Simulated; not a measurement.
# (Ge)11/(AlAs)1 zinc blende (110) superlattice on GaAs (the substrate's cell is 0.1 % off cubic on its mesh, so the two in-plane strains differ)

A (110) superlattice of 11 layers of Ge and 1 of AlAs (both in the zinc blende type), in-plane lattice that of GaAs; the cell holds Ge22Al1As1; the substrate's cell, relaxed on its own mesh, departs from cubic by 0.1 %.

Level of theory: PBE (plane waves to 420 eV, PAW). No spin–orbit coupling; PBE gaps are too small against experiment. Its k-point mesh 8×6×2, Fermi–Dirac width 0.01 eV.

- period: 24.52 Å
- in-plane lattice vector: 4.064 Å
- strain of bulk Ge held on this lattice, in plane and along the normal: -0.24 and -0.34 %, then +0.22 %
- strain of bulk AlAs held on this lattice, in plane and along the normal: +0.33 and +0.23 %, then -0.15 %
- PBE gap of the superlattice over the mesh and listed points off it: closed, bands overlapping by 0.1 eV

```
AlAsGe22
1.0
    4.06417     0.00000     0.00000
    0.00000     5.74176     0.00000
    0.00000     0.00000    24.51783
Ge Al As
22 1 1
Direct
  0.00000   0.00923   0.00230
  0.50000   0.25917   0.99961
  0.50000   0.49421   0.08453
  0.00000   0.74470   0.08359
  0.00000   0.99678   0.16680
  0.50000   0.24730   0.16776
  0.50000   0.49648   0.25077
  0.00000   0.74712   0.25023
  0.00000   0.99649   0.33362
  0.50000   0.24721   0.33385
  0.50000   0.49639   0.41697
  0.00000   0.74715   0.41697
  0.00000   0.99649   0.50033
  0.50000   0.24721   0.50010
  0.50000   0.49648   0.58318
  0.00000   0.74712   0.58371
  0.00000   0.99678   0.66715
  0.50000   0.24730   0.66619
  0.50000   0.49421   0.74942
  0.00000   0.74470   0.75036
  0.00000   0.00923   0.83165
  0.50000   0.25917   0.83433
  0.50000   0.51376   0.91697
  0.00000   0.76532   0.91697
```
